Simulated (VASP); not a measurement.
**MgO: band gap against strain**

MgO (rock salt, Fm-3m, 8.906 Å³/atom and stress up to 0.23 GPa in the relaxed cell, cube axes along x, y and z) under an engineering shear γ in the xy plane. LDA in VASP (plane waves, PAW), 600 eV, 12×12×12 Γ-centred mesh, Gaussian smearing 0.05 eV; ions are relaxed, or left where forces stay under 0.02 eV/Å, within the symmetry of each cell. Gaps are the smallest on the run's k-mesh, which can miss an edge that lies off it, without spin-orbit coupling; in all rows the valence edge lies at Γ and the conduction edge at Γ.

Here s stands for strain and Eg for gap.

```
strain (%)  gap (eV)
----------  --------
0.00           5.138
0.50           5.118
1.00           5.097
1.50           5.075
3.00               ?
```

Taking a straight line for Eg over the 4 complete rows: Means: s 0.75000, Eg 5.1070. About the means, the sum of products is -0.052500 and the sum of squares of s is 1.2500; the slope is their ratio. Least squares gives Eg = 5.1385 - 0.04200·s. Residuals (row less fit): -0.0005, 0.0005, 0.0005, -0.0005; standard error 0.0007 (degrees of freedom: 2). Over these rows the gap moves by -4.20 ± 0.06 eV per unit strain.

What does the fit predict for Eg at s = 3.00, and how far is the calculated value from it?

Eg = 5.1385 - 0.04200 × 3.0 = 5.0125 eV. The calculation gives 5.006 eV, 0.0065 eV below the prediction (4.9 % of the range of Eg in the table). The row lies outside the fitted rows, so this is an extrapolation. From the scatter of the fitted rows alone, a prediction at this place has a standard error of 0.0016 eV, so the miss is 4.1 times that.

A polynomial of degree 2 through the 6 other runs of the series gives 5.006 there, so most of the miss is curvature that the fit leaves out. Rows are the converged runs of the series near zero and its far end, less any whose ions stayed unrelaxed beside relaxed ones; series whose fitted rows scatter by over a few per cent of the range, as at a crossing or softening among them, aren't shown in this form. Most that stay on the fit to the last digits aren't either.
